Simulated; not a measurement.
# Response to strain in Lu

Base system: Lu in the hcp (Mg type) structure (space group P6_3/mmc, No. 194; relaxed with 0.1 eV smearing).

```
CELL_PARAMETERS angstrom
      3.50616     0.00000     0.00000
     -1.75308     3.03643     0.00000
      0.00000     0.00000     5.48202
ATOMIC_POSITIONS crystal
  Lu 0.66667 0.33333 0.75000
  Lu 0.33333 0.66667 0.25000
```

Cartesian axes are those of the cell as printed.

Strains are applied to the cell and any free atomic positions relax.

All numbers come from PBE (plane waves to 420 eV, PAW, without spin-orbit coupling).

Notes on the quantities. energy relative to the base: free energy F; pressure: mean of the normal stresses, compression positive.

| case | energy relative to the base | pressure | volume per atom |
|---|---|---|---|
| base | 0 meV/atom | 0.0 GPa | 29.18 Å³ |
| uniaxial strain ε_zz = −3.00 % | +7.9 meV/atom | 1.5 GPa | 28.31 Å³ |
| uniaxial strain ε_zz = −2.50 % | +5.4 meV/atom | 1.2 GPa | 28.45 Å³ |
| uniaxial strain ε_zz = −2.00 % | +3.5 meV/atom | 0.9 GPa | 28.60 Å³ |
| uniaxial strain ε_zz = −0.50 % | +0.2 meV/atom | (withheld) | 29.04 Å³ |
| uniaxial strain ε_zz = +0.50 % | +0.2 meV/atom | -0.2 GPa | 29.33 Å³ |
| uniaxial strain ε_zz = +1.50 % | +1.8 meV/atom | -0.6 GPa | 29.62 Å³ |
| uniaxial strain ε_zz = +2.00 % | +3.2 meV/atom | -0.8 GPa | 29.76 Å³ |
| uniaxial strain ε_zz = +2.50 % | +4.9 meV/atom | -1.0 GPa | 29.91 Å³ |
| uniaxial strain ε_zz = +3.00 % | +6.9 meV/atom | -1.2 GPa | 30.06 Å³ |

Fill in the withheld entries from the trend.


- uniaxial strain ε_zz = −0.50 %, pressure: 0.2 GPa

Stability against distortions was not tested.

The program is a first-principles code.
